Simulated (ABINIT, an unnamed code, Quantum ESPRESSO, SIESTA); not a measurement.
One structure in several programs: TlBr (Pm-3m, 2 atoms in the cell)

Self-consistent single point.

```yaml
crystal:
  lattice:
    - [3.99000, 0.00000, 0.00000]
    - [0.00000, 3.99000, 0.00000]
    - [0.00000, 0.00000, 3.99000]
  atoms:
    - { symbol: Tl, position: [0.00000, 0.00000, 0.00000] }
    - { symbol: Br, position: [0.50000, 0.50000, 0.50000] }
```

Shared settings, as the unnamed code writes them: kpoints.mp_grid.grid = 8 8 8; magnetization.spin_orbit = true; scf.occupations.method = fermi_dirac; scf.occupations.width = 0.02 eV. Potentials and cutoffs stand in the table.

```json
[
 {"code": "ABINIT", "model": "PBE, spin-orbit coupling, norm-conserving pseudopotentials (PseudoDojo nc-fr-04 PBE standard)", "pressure (GPa)": "0.85", "gap on the mesh (eV)": "1.283", "cutoff": "31 Ha"},
 {"code": "SIESTA", "model": "GGA PBE with spin-orbit coupling, numerical atomic orbitals DZP, PseudoDojo PBE fully relativistic norm-conserving potentials (rewritten from UPF to PSML)", "pressure (GPa)": "–", "gap on the mesh (eV)": "1.336", "cutoff": "grid 350 Ry"},
 {"code": "Quantum ESPRESSO", "model": "PBE, spin-orbit coupling, PSlibrary fully relativistic PAW (PBE) pseudopotentials", "pressure (GPa)": "0.28", "gap on the mesh (eV)": "1.278", "cutoff": "55 Ry"},
 {"code": "unnamed code", "model": "PBE with spin-orbit coupling, default PAW files", "pressure (GPa)": "0.84", "gap on the mesh (eV)": "1.276", "cutoff": "default"}
]
```

A dash marks a value that a program does not give, or that is left out as unsure.

Gaps are read on the mesh.

The spread over the programs that give each value: pressure within 0.57 GPa; gap on the mesh within 0.060 eV.

SIESTA uses small atom-centred bases, whose incompleteness enters pressures, forces and empty levels differently from a plane-wave cutoff. The unnamed code's pressure is given at a fixed set of plane waves, as the other plane-wave codes print theirs.

The starting cell has typed, rounded lattice constants, without a prior relaxation at this level.

Left out of this page: Elk (with a known weakness of the program).

Keys are those of the unnamed code.
